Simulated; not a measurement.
# CsCl-type ScRu

These are PBEsol (PAW) values and carry that method's errors.

Settings: plane-wave cutoff 500 eV, 18×18×18 k mesh, Fermi–Dirac smearing 0.1 eV, no spin polarisation, scalar-relativistic PAW data made under PBE.

Cell (relaxed at this level):

```cif
data_RuSc
_chemical_formula_sum 'Sc1 Ru1'
_space_group_name_H-M_alt 'Pm-3m'
_space_group_IT_number 221
_space_group_name_Hall '-P 4 2 3'
_cell_length_a 3.16808
_cell_length_b 3.16808
_cell_length_c 3.16808
_cell_angle_alpha 90.000
_cell_angle_beta 90.000
_cell_angle_gamma 90.000
loop_
_atom_site_label
_atom_site_type_symbol
_atom_site_symmetry_multiplicity
_atom_site_Wyckoff_symbol
_atom_site_fract_x
_atom_site_fract_y
_atom_site_fract_z
_atom_site_occupancy
Sc1 Sc 1 b 0.50000 0.50000 0.50000 1
Ru1 Ru 1 a 0.00000 0.00000 0.00000 1
```

| Item | Value |
|---|---|
| band gap | none |

Spin–orbit coupling is not included.

It cost around 30 core-seconds (rough) of CPU time.

The program is an electronic-structure code.
